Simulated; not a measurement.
The starting structures come from a database of crystals and need not be the phases stable at ambient conditions.

 Where the default PAW files enter, the runs use the earlier of the program's two default sets.

Here is the system:

```
CELL_PARAMETERS angstrom
      3.99359     0.00000     0.00000
      0.00000     6.58611     0.00000
      1.99680     0.00000     3.45855
ATOMIC_POSITIONS crystal
  Ga 0.33333 0.00002 0.33333
  Ga 0.66667 0.50002 0.66667
  As 0.33333 0.62598 0.33333
  As 0.66667 0.12598 0.66667
```

Space group of this cell: P6_3mc, wurtzite. The cell is taken as given.

The numbers are results of r2SCAN (plane waves, PAW), not measurements.

The current runs along the normal of the first two printed vectors; no spin-orbit coupling. Scaled by the factor s: all lengths (ions clamped). The meshes follow the cell: 10×6×10 and 8×6 across at s = 0.98, 10×6×10 and 8×6 across at s = 1.00, 8×6×8 and 8×6 across at s = 1.02.

| s | mean pressure (GPa) | band gap (eV) |
|---|---|---|
| 0.98 | 5.0 | 1.25 |
| 1.00 | 0.0 | 0.97 |
| 1.02 | -3.8 | ? |

Problem. Take the slope of the band gap against ln s from the two given rows, extrapolate to s = 1.02, and say what the run there gives.

Solution. Slope = (1.25 − 0.97) / ln 0.98 = -13.9 eV. The line gives 0.97 + (-13.9) × ln 1.02 = 0.70 eV. The run gives 0.50 eV, 0.20 eV under the line, 71 % of the predicted step.
